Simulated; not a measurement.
Consider this model of amorphous tellurium (Te56).

```xyz
56
Lattice="12.1679 0.0000 0.0000 0.0000 12.1679 0.0000 0.0000 0.0000 12.1679" Properties=species:S:1:pos:R:3 pbc="T T T"
Te     7.8392     9.5707     0.0248
Te     1.0719     5.7638     4.1345
Te     3.8981     4.6118     6.3753
Te     2.6130     8.2581     4.5962
Te     4.3000     2.2497     2.2964
Te    10.1932     5.1117     8.3654
Te     7.6979     0.1992    10.2006
Te    10.1187     2.8617     6.3210
Te     9.8774     5.8220     0.4839
Te     6.7309     1.2146     4.1336
Te     5.0537     7.1845     3.2807
Te     0.8388     3.9779     9.1134
Te     1.9162     2.8492     5.1510
Te     5.1715    11.0367     9.3327
Te     2.7458     1.7924    11.6616
Te     3.4872    11.2486     4.3079
Te     2.4829     0.7693     6.9948
Te     9.4087    10.8337     2.1545
Te     1.5823    11.6872     1.9666
Te     2.3371     6.4390     8.2789
Te    11.7977     9.5921     5.1179
Te     8.3240     4.0554    10.4440
Te     8.2165     1.4114     1.6393
Te     3.6201     2.8677     8.9833
Te    11.6605     3.1837     2.9718
Te    10.9839     8.0413     2.6842
Te    11.4706    11.3436    12.0033
Te    10.2287    11.0309     8.5569
Te    10.1182     1.7317    11.3926
Te     4.5383     8.2805     7.3325
Te     0.3601     3.9602     0.4104
Te     1.4630    11.8616    10.1076
Te     4.6097    11.8260     0.5012
Te     6.1629     7.0482     9.3316
Te     2.5656     5.6870     1.6082
Te    11.7867     6.8718     6.6210
Te     8.9806     4.3240     3.1972
Te     1.4633     8.2366    10.7623
Te     8.7518     0.0067     6.0058
Te     8.3432     8.7470     8.2948
Te     9.0716     6.8949     4.6213
Te    11.6531     0.0405     3.9978
Te     5.6330    10.2493     2.8380
Te    10.6233     7.4474    10.3572
Te     7.0051     2.4655     8.4225
Te     5.9995     3.5054     0.3211
Te     6.8358     5.1873     6.8521
Te     4.2997     8.9080    11.4217
Te    11.7404     1.4270     8.2599
Te     5.9073     4.3039     4.0626
Te     5.3785     0.1234     6.7536
Te     7.3423     9.5593     5.7228
Te     7.1623     6.9439     0.7818
Te     0.7080     9.8300     7.9167
Te     1.7750     8.5711     1.5116
Te     4.0956     5.2087    10.6936
```

Level of theory: PBE-D3(BJ), scalar-relativistic without spin-orbit coupling, PAW (unnamed code default set, large-core Te) (plane waves to 420 eV).

It comes from a melt-quench run on a machine-learned potential (CHGNet), relaxed afterwards by DFT. The hot cell started wider than the set density and was brought back towards it in steps. It is the lowest in DFT energy of 4 quenches. It is a model cell: composition and starting density were chosen by hand, and all elements were melted together. The geometry includes D3(BJ) dispersion. Its density started from a set value of 5.80 and ended at 6.59 g/cm³. The quench (nominally 33 K/ps over its main leg) was far faster than any real one, so the model tends to hold more defects than a real film. It came out denser than crystalline tellurium and is strongly over-coordinated: real amorphous tellurium consists mainly of chains of twofold-coordinated atoms. One small periodic cell is one sample of the glass; other quenches scatter about these values. The volume was free in the relaxation, at fixed shape. Stress components on the final sampling reach 0.5 GPa. On a 2×2×2 Γ-centred mesh force components of up to 0.25 eV/Å stay, since the relaxation ran on one k-point at (1/4, 1/4, 1/4).

Neighbours within Te-Te 3.31 Å count as bonded.

Task: Give the coordination numbers, mean bond lengths and angles.

Result: 
- Mean coordination of Te = 4.00 (4 with 2, 12 with 3, 22 with 4, 16 with 5, 2 with 6)
- Mean Te-Te bond = 3.065 Å (spread 0.129 Å, 112 counted)
- Bond angle at Te = mean 105.2°, spread 30.5°

Task: What Bader charges do the atoms carry, from a run on one k-point at (1/4, 1/4, 1/4)?

Result: Means (range): Te +0.00 e (-0.14 to +0.17).
```json
[
 {"atom": "Te1", "charge (e)": "-0.07"},
 {"atom": "Te2", "charge (e)": "+0.06"},
 {"atom": "Te3", "charge (e)": "+0.09"},
 {"atom": "Te4", "charge (e)": "+0.04"},
 {"atom": "Te5", "charge (e)": "-0.03"},
 {"atom": "Te6", "charge (e)": "+0.12"},
 {"atom": "Te7", "charge (e)": "-0.02"},
 {"atom": "Te8", "charge (e)": "-0.14"},
 {"atom": "Te9", "charge (e)": "+0.10"},
 {"atom": "Te10", "charge (e)": "-0.04"},
 {"atom": "Te11", "charge (e)": "-0.04"},
 {"atom": "Te12", "charge (e)": "-0.04"},
 {"atom": "Te13", "charge (e)": "-0.05"},
 {"atom": "Te14", "charge (e)": "-0.02"},
 {"atom": "Te15", "charge (e)": "+0.01"},
 {"atom": "Te16", "charge (e)": "-0.01"},
 {"atom": "Te17", "charge (e)": "+0.02"},
 {"atom": "Te18", "charge (e)": "+0.06"},
 {"atom": "Te19", "charge (e)": "+0.04"},
 {"atom": "Te20", "charge (e)": "+0.06"},
 {"atom": "Te21", "charge (e)": "+0.02"},
 {"atom": "Te22", "charge (e)": "-0.06"},
 {"atom": "Te23", "charge (e)": "-0.02"},
 {"atom": "Te24", "charge (e)": "+0.17"},
 {"atom": "Te25", "charge (e)": "-0.03"},
 {"atom": "Te26", "charge (e)": "+0.05"},
 {"atom": "Te27", "charge (e)": "+0.01"},
 {"atom": "Te28", "charge (e)": "+0.06"},
 {"atom": "Te29", "charge (e)": "+0.01"},
 {"atom": "Te30", "charge (e)": "-0.04"},
 {"atom": "Te31", "charge (e)": "+0.02"},
 {"atom": "Te32", "charge (e)": "-0.05"},
 {"atom": "Te33", "charge (e)": "+0.03"},
 {"atom": "Te34", "charge (e)": "+0.11"},
 {"atom": "Te35", "charge (e)": "+0.03"},
 {"atom": "Te36", "charge (e)": "-0.05"},
 {"atom": "Te37", "charge (e)": "+0.02"},
 {"atom": "Te38", "charge (e)": "+0.02"},
 {"atom": "Te39", "charge (e)": "+0.03"},
 {"atom": "Te40", "charge (e)": "-0.04"},
 {"atom": "Te41", "charge (e)": "-0.01"},
 {"atom": "Te42", "charge (e)": "-0.04"},
 {"atom": "Te43", "charge (e)": "-0.01"},
 {"atom": "Te44", "charge (e)": "-0.11"},
 {"atom": "Te45", "charge (e)": "+0.07"},
 {"atom": "Te46", "charge (e)": "-0.06"},
 {"atom": "Te47", "charge (e)": "-0.09"},
 {"atom": "Te48", "charge (e)": "-0.08"},
 {"atom": "Te49", "charge (e)": "+0.09"},
 {"atom": "Te50", "charge (e)": "+0.01"},
 {"atom": "Te51", "charge (e)": "-0.03"},
 {"atom": "Te52", "charge (e)": "-0.02"},
 {"atom": "Te53", "charge (e)": "-0.04"},
 {"atom": "Te54", "charge (e)": "-0.10"},
 {"atom": "Te55", "charge (e)": "+0.08"},
 {"atom": "Te56", "charge (e)": "-0.07"}
]
```
